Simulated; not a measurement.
The parent structure is an 8-atom supercell of HgTe in the zinc blende structure (space group F-43m, No. 216; a = 6.510 Å) at its relaxed geometry.

The values are results of PBEsol, spin-orbit coupling left out, earlier PAW set, not measurements.

For the base:

| Quantity | Value |
|---|---|
| Pressure | 0.0 GPa |

Perturbation: one Hg atom is added in an open site, starting 2.66 Å from the nearest host atom, atoms relaxed at fixed cell, starting from a slightly rattled geometry.

### Question
How does this affect the final site of the added atom, largest displacement of a host atom from its site in the perfect cell and pressure?

### Answer
The final site of the added atom amounts to 4 Te at 2.86–2.98 Å (tetrahedral); the largest displacement of a host atom from its site in the perfect cell is 1.45 Å; the pressure goes from zero to 0.3 GPa.

In so small a cell the defect repeats every few ångströms: this is an ordered compound, not a dilute defect. The mesh was chosen for an insulator and is coarse for the gapless case. All final runs are without spin polarisation. The defect cell is not spin-polarised.
